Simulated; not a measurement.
H on the 1x1 (0001) surface of TiB2 (cut with top plane Ti), one in a 1x1 cell, energies for each (8.0 Å²). Energies are against ½ H2(g), without zero-point or thermal terms; each row is named by its start.

Calculation: PBE (plane waves to 420 eV, PAW).

Which site binds most strongly?
A. top Ti
B. bridge Ti-Ti (span 3.0 Å)
C. over B at depth 1.5 Å

C, over B at depth 1.5 Å. Adsorption energies: over B at depth 1.5 Å -1.28 eV; bridge Ti-Ti (span 3.0 Å) -0.93 eV; top Ti 0.35 eV. Symmetry kept H from sliding sideways off the bridge and top sites as it relaxed, so those two needn't be stable minima.
